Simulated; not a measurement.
## Response to strain in Na

Consider Na in the bcc (W type) structure (space group Im-3m, No. 229; a = 4.173 Å; relaxed with 0.1 eV smearing).

Strains are applied to the cell and any free atomic positions relax.

Method: DFT with PBEsol, PAW potentials and a 420 eV plane-wave cutoff, no spin-orbit coupling.

Candidates:
(a) isotropic strain −2.00 %
(b) isotropic strain −1.50 %
(c) isotropic strain −1.00 %

Notes on the quantities. energy relative to the base: free energy F.

### Question
Order them by energy relative to the base, lowest first.

### Answer
(c) isotropic strain −1.00 % (+0.8 meV/atom), (b) isotropic strain −1.50 % (+1.9 meV/atom), (a) isotropic strain −2.00 % (+3.4 meV/atom)

Whether these cells are dynamically stable was not tested.
